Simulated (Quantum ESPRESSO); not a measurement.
Quantum ESPRESSO run on Mg2Ge (Fm-3m, 3 atoms in the cell): self-consistent single point.

Method: PBE, PseudoDojo standard norm-conserving (PBE) pseudopotentials (plane waves; Quantum ESPRESSO 7.5).

```xyz
3
Lattice="0.0000 3.1913 3.1913 3.1913 0.0000 3.1913 3.1913 3.1913 0.0000" Properties=species:S:1:pos:R:3 pbc="T T T"
Mg     4.7870     4.7870     4.7870
Mg     1.5957     1.5957     1.5957
Ge     0.0000     0.0000     0.0000
```

Reference input (self-consistent single point, DFT, PBE, plane waves, PseudoDojo standard norm-conserving (PBE) pseudopotentials): ecutwfc = 85 Ry; occupations = smearing; smearing = methfessel-paxton; degauss = 0.0073499 Ry; potentials = {Mg: Mg.upf, Ge: Ge.upf}; K_POINTS = automatic 9 9 9 0 0 0; conv_thr = 1e-11 Ry; mixing_beta = 0.5. This run's input differs from it in these lines:

```diff
@@ -12,3 +12,3 @@
   ntyp = 2
-  ecutwfc = 85
+  ecutwfc = 34
   occupations = 'smearing'
```

Output, abridged:

```
     Self-consistent Calculation

     iteration #  1     ecut=    34.00 Ry     beta= 0.50

     negative rho (up, down):  7.945E-04 0.000E+00

     total energy              =    -405.44749761 Ry
     estimated scf accuracy    <       2.50352073 Ry

     iteration #  2     ecut=    34.00 Ry     beta= 0.50

     negative rho (up, down):  1.984E-04 0.000E+00

     total energy              =    -405.46085133 Ry
     estimated scf accuracy    <       0.30045947 Ry

     iteration #  3     ecut=    34.00 Ry     beta= 0.50

     negative rho (up, down):  5.148E-05 0.000E+00

     total energy              =    -405.49912513 Ry
     estimated scf accuracy    <       0.00818520 Ry

   [... 6 blocks of this kind left out ...]

     iteration # 10     ecut=    34.00 Ry     beta= 0.50

     total energy              =    -405.49983588 Ry
     estimated scf accuracy    <          4.5E-11 Ry

     iteration # 11     ecut=    34.00 Ry     beta= 0.50
     End of self-consistent calculation

     the Fermi energy is     7.5095 ev

!    total energy              =    -405.49983588 Ry
     estimated scf accuracy    <          8.3E-12 Ry
     smearing contrib. (-TS)   =       0.00000587 Ry
     internal energy E=F+TS    =    -405.49984174 Ry

     convergence has been achieved in  11 iterations

     Forces acting on atoms (cartesian axes, Ry/au):

     atom    1 type  1   force =    -0.00000000   -0.00000000   -0.00000000
   [... zero for the other atoms too ...]

     Total force =     0.000000     Total SCF correction =     0.000000

          total   stress  (Ry/bohr**3)                   (kbar)     P=   -10238.68
  -0.06960111   0.00000000   0.00000000       -10238.68        0.00        0.00
   0.00000000  -0.06960111   0.00000000            0.00   -10238.68        0.00
   0.00000000   0.00000000  -0.06960111            0.00        0.00   -10238.68

   JOB DONE.
```

The run converged in 11 iterations. Against the reference run the free energy goes up by 48.9 eV/atom, and the pressure goes from 1.01 to -1024 GPa. A gap of 0.32 eV is read off the mesh here, while none was assigned in the smeared reference run. That doesn't make the reference a metal: Mg2Ge is a narrow-gap semiconductor, and smearing can blur so small a gap.

The starting cell comes from a database of computed structures (which also holds hypothetical and non-ambient phases and stackings), without a prior relaxation at this level. Its lattice was rescaled by a random factor within 2.5 % of one. At the lowered cutoff the energy, pressure and gap all carry the error of an incomplete plane-wave basis.
